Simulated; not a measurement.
# Worked energetics: C(100)-2x1

System: C(100)-2x1, 6 layers in a 10.1 x 7.5 Å surface cell, sampled on 1x2x1. Computed with PBE-D3(BJ) (plane waves to 420 eV, PAW). The slab states were run without spin polarisation. Saddle heights at 0 K without zero-point terms (NEB or saddle search) between ends relaxed from single starting guesses; cell and mesh not converged. A partial Hessian shows a single imaginary mode at the top, within the atoms moved.

Elementary step: CH4 dissociates at its C-H bond, C on C and H on C (intradimer).

The adsorption energy of CH4 at the start, against the free CH4 and the surface before it arrives, is -0.15 eV.

Total energies of the cell in eV (only differences have meaning):

```
state               energy (eV)
------------------  -----------
start                -18547.808
top of the barrier   -18546.128
end                  -18551.366
```

Question: Work out the barrier, the reaction energy, the back barrier, whether reaction or desorption wins, the rate at 373 K and the temperature at which it reaches one per second, for an assumed prefactor of 1e13 per second.

Answer: Barrier = -18546.128 - (-18547.808) = 1.68 eV. Reaction energy = -18551.366 - (-18547.808) = -3.56 eV. Back barrier = -18546.128 - (-18551.366) = 5.24 eV.
Against the free CH4 and the slab the top lies at adsorption energy + barrier = -0.15 + 1.68 = +1.53 eV, above the separated reactants, so on energy alone an adsorbed molecule leaves more readily than it reacts.
With equal prefactors, reaction over desorption at 373 K = exp((0.15 - 1.68) / 0.0321) = about 10^-20.7; desorption usually has the larger prefactor, which lowers this ratio.
With an assumed prefactor of 1e13 per second, the rate at 373 K (kT = 0.0321 eV) is 1e13 x exp(-1.68 / 0.0321) = about 10^-9.7 per second, and it reaches one per second at T = 1.68 / (8.617e-5 x ln 1e13) = about 650 K. This rate is for a molecule that stays adsorbed; most leave first. A hydrogen atom moves in this step, so zero-point energy and tunnelling, left out here, usually make it faster, above all at low temperature.
